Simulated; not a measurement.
A calculation on CsH (Pm-3m, No. 221; start mp-632319; another space group than a measured phase of this formula) returned lattice constant a 3.766 Å, formation enthalpy -0.275 eV/atom.

**Question.** Which level of theory produced these numbers?
A) PBEsol
B) PBE-D4
C) r²SCAN
D) PBE-D3(BJ)

**Answer.** B, PBE-D4

The others give: PBEsol 3.726 Å, -0.182 eV/atom; r²SCAN 3.816 Å, -0.245 eV/atom; PBE-D3(BJ) 3.784 Å, -0.193 eV/atom.

Unless a cell is named, each level is at its own relaxed cell (PBE-D3(BJ) 27.09, PBE-D4 26.70, PBEsol 25.87, r²SCAN 27.79 Å³/atom).

Caveats: the relaxation could not lower the start's symmetry, so the cell can be a saddle point above a distorted one (PBEsol, r²SCAN, PBE-D3(BJ), PBE-D4). The program's density-functional and Hartree–Fock values are scalar-relativistic unless marked +SOC, with PAW data made under PBE.

A start named mp-… is a Materials Project structure, which can be a computed phase never made.
